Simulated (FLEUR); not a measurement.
**The density cutoff Gmax converged on two ladders for ZrB2 (P6mm, 3 atoms in the cell)**

```yaml
crystal:
  lattice:
    - [1.59292, -2.75903, 0.00000]
    - [1.59292, 2.75903, 0.00000]
    - [0.00000, 0.00000, 3.54765]
  atoms:
    - { symbol: Zr, position: [0.00000, 0.00000, 0.01409] }
    - { symbol: B, position: [0.33333, 0.66667, 0.50000] }
    - { symbol: B, position: [0.66667, 0.33333, 0.50000] }
```

Base method: PBE, all-electron FLAPW (FLEUR), scalar-relativistic valence.

Base settings: Kmax = 3.8 1/bohr; GmaxXC = 13.3 1/bohr; xcFunctional = pbe; jspins = 1; l_soc = F; mode = hist; fermiSmearingEnergy = 0.00367493 Htr; mesh (inpgen div1-3) = 4 4 3; inpgen gamma flag = true; Gmax = 13.3 1/bohr.

**The density cutoff**

Moved along: GmaxXC.

The second cell is the first with its lattice scaled by 0.98.

The mesh stays at the base's, so the ladder's end is converged at best in this setting alone.

Only quantities that move along the ladder and can be compared are tabulated.

| Gmax | free energy less the last step's (meV/atom) | energy of the compressed cell less the first (meV/atom) |
|---|---|---|
| 7.6 1/bohr | 2.34 | 20.96 |
| 8.5 1/bohr | 2.01 | 21.52 |
| 9.3 1/bohr | -0.62 | 21.57 |
| 10.7 1/bohr | -0.11 | 21.55 |
| 12 1/bohr | 0.09 | 21.54 |
| 13.2 1/bohr | -0.02 | 21.54 |
| 13.3 1/bohr | -0.03 | 21.55 |
| 15.2 1/bohr | 0.00 | 21.54 |

Coarsest Gmax that holds the energy of the compressed cell less the first within 0.5 meV/atom of the last step, with all finer ones: 8.5 1/bohr; the step before is off by 0.58 meV/atom.

Coarsest Gmax that holds the free energy within 1 meV/atom of the last step, with all finer ones: 9.3 1/bohr; the step before is off by 2.0 meV/atom.

The energy difference between the two cells stays within 1 meV/atom of the last step's from 7.6 1/bohr on, the total only from 9.3 1/bohr on: much of the error is common to both cells and cancels.

**The same density cutoff, on a second ladder of steps**

Moved along: GmaxXC.

The mesh stays at the base's, so the ladder's end is converged at best in this setting alone.

Only quantities that move along the ladder and can be compared are tabulated.

| Gmax | free energy less the last step's (meV/atom) |
|---|---|
| 8.4 1/bohr | 2.37 |
| 9.5 1/bohr | -0.65 |
| 11.4 1/bohr | 0.12 |
| 13.3 1/bohr | -0.02 |
| 17.1 1/bohr | 0.00 |
| 19 1/bohr | 0.00 |

Coarsest Gmax that holds the free energy within 1 meV/atom of the last step, with all finer ones: 9.5 1/bohr; the step before is off by 2.4 meV/atom.

On the base run: the starting cell has typed, rounded lattice constants, without a prior relaxation at this level. Its lattice was rescaled by up to half a per cent. One atom was moved a little off its site on purpose. Values depend on the basis (sphere radii, cutoffs, local orbitals), which need not be converged.
